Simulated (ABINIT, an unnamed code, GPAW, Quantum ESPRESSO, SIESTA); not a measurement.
**Code comparison for Lu (P6_3/mmc, 2 atoms in the cell)**

Self-consistent single point.

```yaml
crystal:
  lattice:
    - [1.75000, -3.03109, 0.00000]
    - [1.75000, 3.03109, 0.00000]
    - [0.00000, 0.00000, 5.55000]
  atoms:
    - { symbol: Lu, position: [0.33333, 0.66667, 0.25000] }
    - { symbol: Lu, position: [0.66667, 0.33333, 0.75000] }
```

All programs got the same cell, k-point mesh and kind of occupations (in the unnamed code's words: kpoints.mp_grid.grid = 10 10 6; scf.occupations.method = gaussian; scf.occupations.width = 0.0147 Ry); potentials, basis and cutoffs are each program's usual ones.

| code | model | pressure (GPa) | k-points | cutoff |
|---|---|---|---|---|
| GPAW | PBE, GPAW PAW datasets PBE (gpaw-data 1.0.1) | -0.43 | 56 | 800 eV |
| SIESTA | GGA PBE, numerical atomic orbitals DZP, PseudoDojo PBE standard norm-conserving potentials (rewritten from UPF to PSML) | -2.28 | 338 | grid 350 Ry |
| Quantum ESPRESSO | PBE, PSlibrary PAW (PBE) pseudopotentials | -0.22 | 56 | 50 Ry |
| unnamed code | PBE, default PAW files | -0.49 | 56 | default |
| ABINIT | PBE, PAW (JTH v2.0 PBE PAW) | -0.97 | 56 | 653 eV |

The spread over the programs that give each value: pressure within 2.06 GPa.

The starting cell has typed, rounded lattice constants, without a prior relaxation at this level. On the unnamed code's run: Spin-orbit coupling is off.

### Question
Why do the programs differ, and what cannot be compared?

### Answer
Differences of this kind can come from the potentials, where these differ, and from what each basis and cutoff leave unconverged. The valence holds different numbers of electrons (GPAW 50, SIESTA 50, Quantum ESPRESSO 22, the unnamed code 50, ABINIT 50). The zero of total energies and Fermi levels follows the potentials and each program's conventions, so they are not compared here. SIESTA uses small atom-centred bases, whose incompleteness enters pressures, forces and empty levels differently from a plane-wave cutoff. The unnamed code's pressure is given at a fixed set of plane waves, as the other plane-wave codes print theirs; with its correction for the finite basis it is -0.45 GPa. The programs reduce the same mesh by symmetry to different extents, which changes the work and not the result. In the pressure, SIESTA (by 1.82) lies more than 1 GPa from the median of the plane-wave programs.

Left out of this page: Elk and FLEUR (not drawn, or without a comparable value).

Keys are those of the unnamed code.
